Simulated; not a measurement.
Starting structure for the (111)A surface of zinc-blende AlAs, Al-terminated, 2x2 with 3 OH on 4 top atoms (bottom of the slab: 3 H on 4 bottom sites).

```yaml
crystal:
  lattice:
    - [8.10148, 0.00000, 0.00000]
    - [-4.05074, 7.01609, 0.00000]
    - [0.00000, 0.00000, 31.00000]
  atoms:
    - { symbol: As, position: [0.00000, 0.00000, 0.31227] }
    - { symbol: As, position: [0.50000, 0.00000, 0.31227] }
    - { symbol: As, position: [0.00000, 0.50000, 0.31227] }
    - { symbol: As, position: [0.50000, 0.50000, 0.31227] }
    - { symbol: Al, position: [0.33333, 0.16667, 0.33895] }
    - { symbol: Al, position: [0.83333, 0.16667, 0.33895] }
    - { symbol: Al, position: [0.33333, 0.66667, 0.33895] }
    - { symbol: Al, position: [0.83333, 0.66667, 0.33895] }
    - { symbol: As, position: [0.33333, 0.16667, 0.41896] }
    - { symbol: As, position: [0.83333, 0.16667, 0.41896] }
    - { symbol: As, position: [0.33333, 0.66667, 0.41896] }
    - { symbol: As, position: [0.83333, 0.66667, 0.41896] }
    - { symbol: Al, position: [0.16667, 0.33333, 0.44564] }
    - { symbol: Al, position: [0.66667, 0.33333, 0.44564] }
    - { symbol: Al, position: [0.16667, 0.83333, 0.44564] }
    - { symbol: Al, position: [0.66667, 0.83333, 0.44564] }
    - { symbol: As, position: [0.16667, 0.33333, 0.52565] }
    - { symbol: As, position: [0.66667, 0.33333, 0.52565] }
    - { symbol: As, position: [0.16667, 0.83333, 0.52565] }
    - { symbol: As, position: [0.66667, 0.83333, 0.52565] }
    - { symbol: Al, position: [0.00000, 0.00000, 0.55233] }
    - { symbol: Al, position: [0.50000, 0.00000, 0.55233] }
    - { symbol: Al, position: [0.00000, 0.50000, 0.55233] }
    - { symbol: Al, position: [0.50000, 0.50000, 0.55233] }
    - { symbol: As, position: [0.00000, 0.00000, 0.63235] }
    - { symbol: As, position: [0.50000, 0.00000, 0.63235] }
    - { symbol: As, position: [0.00000, 0.50000, 0.63235] }
    - { symbol: As, position: [0.50000, 0.50000, 0.63235] }
    - { symbol: Al, position: [0.33333, 0.16667, 0.65902] }
    - { symbol: Al, position: [0.83333, 0.16667, 0.65902] }
    - { symbol: Al, position: [0.33333, 0.66667, 0.65902] }
    - { symbol: Al, position: [0.83333, 0.66667, 0.65902] }
    - { symbol: H, position: [0.00000, 0.00000, 0.26195] }
    - { symbol: H, position: [0.50000, 0.00000, 0.26195] }
    - { symbol: H, position: [0.00000, 0.50000, 0.26195] }
    - { symbol: O, position: [0.33333, 0.16667, 0.71934] }
    - { symbol: H, position: [0.42961, 0.16667, 0.73805] }
    - { symbol: O, position: [0.83333, 0.16667, 0.71934] }
    - { symbol: H, position: [0.92961, 0.16667, 0.73805] }
    - { symbol: O, position: [0.33333, 0.66667, 0.71934] }
    - { symbol: H, position: [0.42961, 0.66667, 0.73805] }
```

All values below come from PBE (plane waves to 420 eV, PAW).

Model: 41-atom slab, 14.8 Å thick at the start with caps and adatoms, 3x3x1 mesh, Fermi-Dirac 0.025 eV, dipole correction, 8 atoms held, the rest relaxed; no symmetry held; no spin, no spin-orbit, no U. Held atoms (counted from 1): 9, 10, 11, 12, 13, 14, 15, 16.

Q: Which atoms move most when this structure relaxes, how far, and what energy is gained?

A: the energy falls by 1.79 eV. It is one candidate, not shown to be the stable structure of the face. Moves over a fifth of the largest (Å, atoms counted from 1):

| atom | Δx | Δy | Δz |
|---|---|---|---|
| H41 | -0.44 | 0.63 | -0.09 |
| Al32 | -0.01 | 0.00 | -0.54 |
| H39 | -0.40 | 0.23 | -0.06 |
| As4 | 0.00 | 0.00 | -0.35 |
| O38 | -0.28 | -0.16 | -0.07 |
| H33 | -0.03 | 0.02 | 0.20 |
| H34 | 0.03 | 0.02 | 0.20 |
| H35 | 0.00 | -0.03 | 0.20 |
| Al5 | 0.00 | 0.19 | -0.01 |
| Al7 | 0.16 | -0.09 | -0.01 |
| Al8 | -0.16 | -0.09 | 0.00 |
| As1 | 0.03 | -0.02 | 0.16 |
| As2 | -0.03 | -0.02 | 0.16 |
| As3 | 0.00 | 0.03 | 0.16 |

Path of the relaxation:

| step | E − E_final (eV) |
|---|---|
| 1 | 1.787 |
| 4 | 0.052 |
| 8 | 0.018 |
| 11 | 0.003 |
| 14 | 0.001 |
| 17 | 0.001 |
| 20 | 0.000 |
| 25 | 0.000 |
